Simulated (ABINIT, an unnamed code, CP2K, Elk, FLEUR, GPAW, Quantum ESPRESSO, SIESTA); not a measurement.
# One structure in several programs: Te2Mo (P-6m2, 3 atoms in the cell)

Self-consistent single point of a single MoTe2 layer with vacuum along c. Pressures are averaged over the whole cell, vacuum included, so they depend on its height and are not those of a bulk crystal.

```yaml
crystal:
  lattice:
    - [3.51715, 0.00000, 0.00000]
    - [-1.75858, 3.04594, 0.00000]
    - [0.00000, 0.00000, 17.31202]
  atoms:
    - { symbol: Te, position: [0.33333, 0.66667, 0.89786] }
    - { symbol: Te, position: [0.33333, 0.66667, 0.10214] }
    - { symbol: Mo, position: [0.00000, 0.00000, 0.00000] }
```

All programs got the same cell, k-point mesh and kind of occupations (some realise fixed ones as a very narrow smearing) (in the unnamed code's words: kpoints.mp_grid.grid = 6 6 1; scf.occupations.method = fixed); potentials, basis and cutoffs are each program's usual ones.

| code | model | pressure (GPa) | largest force (eV/Å) | gap on the mesh (eV) | k-points | cutoff |
|---|---|---|---|---|---|---|
| Quantum ESPRESSO | LDA (PW92), PseudoDojo standard norm-conserving (LDA) pseudopotentials | -0.43 | 0.113 | 1.100 | 7 | 85 Ry |
| ABINIT | LDA (PW92), norm-conserving pseudopotentials (PseudoDojo nc-sr-04 LDA standard) | -0.44 | 0.112 | 1.100 | 7 | 41 Ha |
| CP2K | LDA (Pade form), GPW, DZVP-MOLOPT-SR-GTH basis, GTH-PADE potentials (GTH_POTENTIALS) | 0.49 | 0.346 | 1.112 | 20 | grid 500 Ry |
| FLEUR | LDA (Vosko-Wilk-Nusair), all-electron FLAPW (FLEUR), scalar-relativistic valence | – | 0.111 | 1.101 | 7 | Kmax 4.5 1/bohr |
| unnamed code | LDA (PW92), PAW files made with PBE | -0.44 | 0.111 | 1.100 | 7 | 30.9 Ry |
| GPAW | LDA (Perdew-Wang 92), GPAW PAW datasets LDA (gpaw-data 1.0.1) | -0.77 | 0.003 | 1.089 | 7 | 550 eV |
| Elk | LDA (PW92), all-electron FP-LAPW, Elk's shipped species files, default APW+lo basis | – | – | 1.105 | 10 | rgkmax 7 |
| SIESTA | LDA PW92, numerical atomic orbitals DZP, PseudoDojo LDA standard norm-conserving potentials (rewritten from UPF to PSML) | 0.18 | 0.535 | 1.076 | 22 | grid 300 Ry |

A dash marks a value that a program does not give, or that is left out as unsure.

Gaps are read on the mesh.

The spread over the programs that give each value: pressure within 1.26 GPa; largest force within 0.532 eV/Å; gap on the mesh within 0.036 eV.

The starting cell comes from a database of computed structures (which also holds hypothetical and non-ambient phases and stackings), without a prior relaxation at this level. Its lattice was rescaled by a random factor within 2.5 % of one. On the unnamed code's run: Spin-orbit coupling is off.

Q: Why do the programs differ, and what cannot be compared?

A: Differences of this kind can come from the potentials, where these differ, and from what each basis and cutoff leave unconverged. The valence holds different numbers of electrons (Quantum ESPRESSO 46, ABINIT 46, CP2K 26, FLEUR 58, the unnamed code 46, GPAW 26, SIESTA 46). The zero of total energies and Fermi levels follows the potentials and each program's conventions, so they are not compared here. CP2K and SIESTA use small atom-centred bases, whose incompleteness enters pressures, forces and empty levels differently from a plane-wave cutoff. FLEUR and Elk treat all electrons, but the usual bases taken here (sphere radii, linearisation, local orbitals, empty states) were not tested for convergence, so the values are no reference for the others. The unnamed code's pressure is given at a fixed set of plane waves, as the other plane-wave codes print theirs. The programs reduce the same mesh by symmetry to different extents, which changes the work and not the result. In the force vectors, CP2K (by 0.234), GPAW (by 0.115) and SIESTA (by 0.424) lie more than 0.08 eV/Å from the median of the plane-wave programs.

Keys are those of the unnamed code.
